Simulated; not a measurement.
For Ge₂Sb₂Te₅ (P-3m1, No. 164, 9 atoms in the cell; start mp-3534; Petrov stacking Te–Ge–Te–Sb–Te–Sb–Te–Ge–Te, with Ge rather than Sb in the cation layers next to the van der Waals gap), LDA (PAW) gives:

```
Property                   Result
-------------------  ------------
lattice parameter a       4.176 Å
c axis length            16.885 Å
cohesive energy      3.74 eV/atom
band gap                  0.00 eV
```

Question: What does r²SCAN (plane waves, PAW) give for the same quantities?

Answer: 
- lattice constant a: 4.231 Å (grows by 1.3 %)
- lattice parameter c: 18.227 Å (goes up by 7.9 %)
- cohesive energy: 2.75 eV/atom (falls by 0.99 eV/atom)
- band gap: 0.03 eV (goes up by 0.03 eV)

Changes are worked out from the printed values.

Unless a cell is named, each level is at its own relaxed cell (LDA 28.34, r²SCAN 31.40 Å³/atom).

Levels without +SOC leave out spin–orbit coupling, which shifts energies and cells of such heavy elements.

Levels without +SOC have no spin–orbit coupling; where heavier elements are present it shifts gaps, mostly down, and can invert bands. A gap of zero means that the bands touch or overlap. Density-functional gaps are differences of (generalised) Kohn–Sham levels.

Caveats: the relaxation could not lower the start's symmetry, so the cell can be a saddle point above a distorted one (LDA, r²SCAN). The program's density-functional and Hartree–Fock values are scalar-relativistic unless marked +SOC, with PAW data made under PBE.

A start named mp-… is a Materials Project structure, which need not be a measured phase.

The program is a first-principles code.
